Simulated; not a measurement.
Starting structure for the (100) surface of rock-salt TaC, B on half the C sites of the top plane, c(2x2) (bottom of the slab: a bare face, its two planes held).

```yaml
crystal:
  lattice:
    - [3.16473, 3.16473, 0.00000]
    - [-3.16473, 3.16473, 0.00000]
    - [0.00000, 0.00000, 27.50000]
  atoms:
    - { symbol: C, position: [0.00000, 0.00000, 0.29613] }
    - { symbol: C, position: [0.50000, 0.50000, 0.29613] }
    - { symbol: Ta, position: [0.50000, 0.00000, 0.29613] }
    - { symbol: Ta, position: [0.00000, 0.50000, 0.29613] }
    - { symbol: C, position: [0.50000, 0.00000, 0.37750] }
    - { symbol: C, position: [0.00000, 0.50000, 0.37750] }
    - { symbol: Ta, position: [0.00000, 0.00000, 0.37750] }
    - { symbol: Ta, position: [0.50000, 0.50000, 0.37750] }
    - { symbol: C, position: [0.00000, 0.00000, 0.45888] }
    - { symbol: C, position: [0.50000, 0.50000, 0.45888] }
    - { symbol: Ta, position: [0.50000, 0.00000, 0.45888] }
    - { symbol: Ta, position: [0.00000, 0.50000, 0.45888] }
    - { symbol: C, position: [0.50000, 0.00000, 0.54025] }
    - { symbol: C, position: [0.00000, 0.50000, 0.54025] }
    - { symbol: Ta, position: [0.00000, 0.00000, 0.54025] }
    - { symbol: Ta, position: [0.50000, 0.50000, 0.54025] }
    - { symbol: C, position: [0.00000, 0.00000, 0.62163] }
    - { symbol: C, position: [0.50000, 0.50000, 0.62163] }
    - { symbol: Ta, position: [0.50000, 0.00000, 0.62163] }
    - { symbol: Ta, position: [0.00000, 0.50000, 0.62163] }
    - { symbol: B, position: [0.50000, 0.00000, 0.70387] }
    - { symbol: C, position: [0.00000, 0.50000, 0.70387] }
    - { symbol: Ta, position: [0.00000, 0.00000, 0.70387] }
    - { symbol: Ta, position: [0.50000, 0.50000, 0.70387] }
```

Level of theory: PBE (plane waves to 420 eV, PAW).

Set-up: 24 atoms, 11.2 Å thick at the start; mesh 9x9x1; 0.1 eV smearing; dipole correction on; 8 atoms held, the rest relaxed; start symmetry kept, larger cells not searched; no spin, no spin-orbit, no U. Held atoms (counted from 1): 1, 2, 3, 4, 5, 6, 7, 8.

Q: Which atoms move most when this structure relaxes, how far, and what energy is gained?

A: the energy falls by 0.68 eV. It is one candidate, not shown to be the stable structure of the face. Moves over a fifth of the largest (Å, atoms counted from 1):

```
atom    Δx    Δy     Δz
----  ----  ----  -----
Ta23  0.00  0.00  -0.16
Ta24  0.00  0.00  -0.16
B21   0.00  0.00   0.14
Ta19  0.00  0.00  -0.06
C14   0.00  0.00  -0.04
Ta20  0.00  0.00  -0.04
```

Path of the relaxation:

| step | E − E_final (eV) | largest force component (eV/Å) |
|---|---|---|
| 1 | 0.680 | 2.856 |
| 2 | 0.138 | 1.392 |
| 3 | 0.004 | 0.176 |
| 4 | 0.001 | 0.063 |
| 5 | 0.000 | 0.010 |
